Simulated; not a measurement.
InP: point defects

The reference is a 16-atom supercell of InP in the zinc blende structure (space group F-43m, No. 216; a = 5.960 Å) at its relaxed geometry.

One neutral defect a cell, atoms relaxed at fixed cell.

The values are results of PBE/PAW, scalar-relativistic without spin-orbit coupling, not measurements.

```csv
variant,largest displacement of a host atom from its site in the perfect cell,pressure
perfect supercell,–,0.0 GPa
Sb on a P site,0.14 Å,2.6 GPa
"B on a P site, symmetric start",0.21 Å,-2.0 GPa
"H interstitial (started 2.43 Å from the nearest host atom), symmetric start",0.05 Å,0.2 GPa
```

The magnetic state is the one reached from the starting moments; the real material's order can differ, and small cells can't hold many antiferromagnetic ones. The cell is small, so the values are those of an ordered compound at a high defect concentration; dilute-limit values will differ. The mesh was chosen for an insulator and is coarse for the gapless case. Defects with a symmetric start kept the site's symmetry and may sit on a saddle; the others started slightly shaken. Seeded moments were not kept for Sb on a P site.
